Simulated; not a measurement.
Base system: PtSe2 in the CdI2 type structure (space group P-3m1, No. 164; a = 3.739 Å, c = 4.635 Å; layered; relaxed with 0.1 eV smearing). Axes: x lies along a and z along c of the hexagonal cell.

All numbers come from an electronic-structure code, PBEsol-D3(BJ), PAW, cutoff 420 eV, no SOC.

Before the change:

Volume per atom: 18.70 Å³

The change: tensile biaxial strain of 1.00 % in the plane normal to [001], as in epitaxy on a mismatched substrate; the out-of-plane cell vector and the atoms relax.

How does this affect the volume per atom?

The volume per atom rises by 0.14 Å³ (18.70 Å³ → 18.84 Å³).

Estimate the effect on the in-plane stress.

The mean in-plane stress (compression positive) amounts to -2.1 GPa.

No phonon test of stability was made. The final runs are not spin-polarised.
